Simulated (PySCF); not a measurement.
PySCF 2.14.0, WB97X/def2-svpd, df: Nb(O)(Me)3 ([CH3][Nb]([CH3])([CH3])=[O]), 14 atoms. The geometry is a generated start, not checked to be a minimum at this level.

```yaml
task: energy
method: wb97x
basis: def2-svpd
two_electron_scheme: density fitting
mol.max_memory: 3000 MB
mf.max_cycle: 100
mf.conv_tol: 1e-09 (default)
mf.grids.level: 3 (default)
effective_core_potentials: those of the basis set, past Kr
basis_functions: 189
grid_points: 167152
```

```xyz
14

Nb     0.3080     0.1790    -0.2808
O      1.4644     0.8523    -1.3218
C      1.4971    -0.9015     1.2777
H      1.7695    -0.2322     2.1067
H      2.4310    -1.3311     0.8971
H      0.9002    -1.7273     1.6981
C     -0.9200    -1.1827    -1.5643
H     -1.8072    -0.6626    -1.9538
H     -1.2719    -2.0411    -0.9681
H     -0.3800    -1.5836    -2.4292
C     -0.8370     1.9272     0.5216
H     -0.1890     2.6997     0.9544
H     -1.5226     1.5859     1.3143
H     -1.4424     2.4180    -0.2521
```

Charge 0 and multiplicity 1 are set for this test and not shown to be the ground state.

With the defaults (mf.DIIS = CDIIS, mf.diis = true, mf.init_guess = minao, mf.diis_space = 8, mf.diis_damp = 0, newton = off, mf.level_shift = 0) it converges in 15 Fock builds. One run each on 2 threads, 1 BLAS thread, with these changes:
- mf.level_shift = 0.1 Hartree
- mf.level_shift = 0.3 Hartree
- mf.DIIS = ADIIS
- mf.init_guess = mod_huckel
- mf.diis_space = 3
- mf.diis_damp = 0.3
- newton = Hessian by the SCF's own integrals
- mf.DIIS = EDIIS
- mf.diis = false

### Question
Name the settings that don't reach the solution of the defaults.

### Answer
No convergence: mf.DIIS = EDIIS; mf.diis = false (the run ends without SCF convergence in 100 cycles). The rest reach the solution of the defaults.

```json
[
 {"setting": "mf.diis_damp = 0.3", "Fock builds": "14", "end": "same solution"},
 {"setting": "the defaults", "Fock builds": "15", "end": "same solution"},
 {"setting": "mf.level_shift = 0.1 Hartree", "Fock builds": "16", "end": "same solution"},
 {"setting": "mf.init_guess = mod_huckel", "Fock builds": "18", "end": "same solution"},
 {"setting": "mf.level_shift = 0.3 Hartree", "Fock builds": "18", "end": "same solution"},
 {"setting": "mf.DIIS = ADIIS", "Fock builds": "21", "end": "same solution"},
 {"setting": "mf.diis_space = 3", "Fock builds": "21", "end": "same solution"},
 {"setting": "newton = Hessian by the SCF's own integrals", "Fock builds": "44", "end": "same solution"},
 {"setting": "mf.DIIS = EDIIS", "Fock builds": "101", "end": "no convergence"},
 {"setting": "mf.diis = false", "Fock builds": "101", "end": "no convergence"}
]
```

Under newton the count holds the products with the orbital Hessian.
